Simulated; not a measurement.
A structure of (Si)2/(Ge)2 zinc blende (110) superlattice on Ge (the substrate's cell is 0.3 % off cubic on its mesh, so the two in-plane strains differ) off equilibrium:

```
CELL_PARAMETERS angstrom
      4.07765     0.00000     0.00000
      0.00000     5.75065     0.00000
      0.00000     0.00000     7.80629
ATOMIC_POSITIONS crystal
  Si 0.00000 0.00000 0.00000
  Si 0.50000 0.25000 0.00000
  Si 0.50000 0.50000 0.23882
  Si 0.00000 0.75000 0.23882
  Ge 0.00000 0.00000 0.48882
  Ge 0.50000 0.25000 0.48882
  Ge 0.50000 0.50000 0.75000
  Ge 0.00000 0.75000 0.75000
```

The numbers are results of PBE (plane waves to 420 eV, PAW), not measurements. Spin–orbit coupling is left out. Its k-point mesh 8×6×4, Fermi–Dirac width 0.01 eV.

**Question.** What forces act on the atoms (eV/Å, in the order given), and what is the pressure?

**Answer.** 
| atom | Fx | Fy | Fz |
|---|---|---|---|
| Si1 | 0.000 | 0.719 | -0.063 |
| Si2 | 0.000 | -0.719 | -0.063 |
| Si3 | 0.000 | 0.719 | 0.063 |
| Si4 | 0.000 | -0.719 | 0.063 |
| Ge5 | 0.000 | -0.152 | 0.059 |
| Ge6 | 0.000 | 0.152 | 0.059 |
| Ge7 | 0.000 | -0.152 | -0.059 |
| Ge8 | 0.000 | 0.152 | -0.059 |

Pressure: -2.43 GPa.
